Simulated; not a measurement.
Data:

```yaml
crystal:
  lattice:
    - [4.57059, 0.00000, 0.00000]
    - [0.00000, 2.79029, 0.00000]
    - [-0.46176, 0.00000, 9.75020]
  atoms:
    - { symbol: Si, position: [0.00581, 0.00000, 0.76496] }
    - { symbol: Si, position: [0.00000, 0.50000, 0.00000] }
    - { symbol: Si, position: [0.99419, 0.00000, 0.23504] }
    - { symbol: Sn, position: [0.00000, 0.50000, 0.50000] }
    - { symbol: O, position: [0.80835, 0.50000, 0.83907] }
    - { symbol: O, position: [0.80340, 0.00000, 0.07385] }
    - { symbol: O, position: [0.79261, 0.50000, 0.30594] }
    - { symbol: O, position: [0.78233, 0.00000, 0.60597] }
    - { symbol: O, position: [0.19660, 0.00000, 0.92615] }
    - { symbol: O, position: [0.19165, 0.50000, 0.16093] }
    - { symbol: O, position: [0.21767, 0.00000, 0.39403] }
    - { symbol: O, position: [0.20739, 0.50000, 0.69406] }
```

No spin polarisation.

All numbers come from an electronic-structure code, r2SCAN+rVV10, PAW, cutoff 500 eV, without spin-orbit coupling. Settings: 7×12×4 k-points, 0.05 eV Fermi–Dirac smearing.

Question: What is the computed band gap?

Answer: 4.15 eV.

Question: What is the computed gap character (in this cell's own zone, which can be folded)?

Answer: Indirect, D–B (70 % along) → Γ.

These are small ordered cells, not random alloys; other orderings at the same x differ. Each relaxation kept the symmetry of its starting cell; stability was not tested.
